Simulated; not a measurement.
The reference is GaN in the wurtzite structure (space group P6_3mc, No. 186).

```yaml
crystal:
  lattice:
    - [3.18261, 0.00000, 0.00000]
    - [-1.59131, 2.75622, 0.00000]
    - [0.00000, 0.00000, 5.18530]
  atoms:
    - { symbol: Ga, position: [0.66667, 0.33333, 0.00091] }
    - { symbol: Ga, position: [0.33333, 0.66667, 0.50091] }
    - { symbol: N, position: [0.66667, 0.33333, 0.62429] }
    - { symbol: N, position: [0.33333, 0.66667, 0.12429] }
```

The other end (x = 1) is AlN in the wurtzite structure (space group P6_3mc, No. 186): 10.46 Å³/atom, gap 4.09 eV.

Level of theory: DFT with PBEsol, PAW potentials and a 420 eV plane-wave cutoff, no spin-orbit coupling.

Base values:

| Property | Value |
|---|---|
| Band gap | 1.88 eV |
| Valence-band top at Γ | 0.00, 0.00, -0.04 eV |

One thing is altered: a fraction x = 0.25 of the Ga sites is given to Al, ordered in a cell of 8 atoms (starting symmetry Pm) and fully relaxed.

Starting cell:

```xyz
8
Lattice="-3.1612 0.0000 0.0000 0.0000 0.0000 -5.1505 0.0000 -5.4754 0.0000" Properties=species:S:1:pos:R:3 pbc="T T T"
Ga    -1.5806    -4.5629    -5.1458
Ga     0.0000    -1.8251    -5.1458
Al    -3.1612    -3.6503    -2.5706
Ga    -1.5806    -0.9126    -2.5706
N     -1.5806    -4.5629    -1.9351
N      0.0000    -1.8251    -1.9351
N     -3.1612    -3.6503    -4.5103
N     -1.5806    -0.9126    -4.5103
```

### Question
What happens to the band gap, valence-band top at Γ and mean first-shell distances?

### Answer
The band gap increases by 0.48 eV to 2.36 eV; the valence-band top at Γ (three highest levels, from the VBM) goes from 0.00, 0.00, -0.04 eV to 0.00, -0.03, -0.08 eV; the mean first-shell distances amounts to Ga–N 1.946 Å (shortest bond in the end compound 1.946 Å), Al–N 1.900 Å (shortest bond in the end compound 1.892 Å).

These are small ordered cells, not random alloys; other orderings at the same x differ. Whether these cells are dynamically stable was not tested.
